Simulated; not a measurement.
System: CsCl-type BaO (model structure). Method: PBE (PAW).

Settings: plane-wave cutoff 500 eV, 12×12×12 k mesh, Fermi–Dirac smearing 0.05 eV, scalar-relativistic PAW data made under PBE.

Cell (relaxed at this level):

```yaml
crystal:
  lattice:
    - [3.33985, 0.00000, 0.00000]
    - [0.00000, 3.33985, 0.00000]
    - [0.00000, 0.00000, 3.33985]
  atoms:
    - { symbol: Ba, position: [0.00000, 0.00000, 0.00000] }
    - { symbol: O, position: [0.50000, 0.50000, 0.50000] }
```

### Question
What does this level give for the band gap?

### Answer

- band gap = 1.87 eV (on the SCF k mesh)

Note: the relaxation could raise the start's symmetry but not lower it, so the cell can be a saddle point.

Spin–orbit coupling is not included.

Static lattice: no zero-point or thermal effects.

The result took around 20 core-seconds (rough).

A model structure was made by putting elements into a prototype or built by hand; it is no filed structure, need not be a known phase, and can be a saddle point held by its symmetry.

The program is a code for electronic structure.
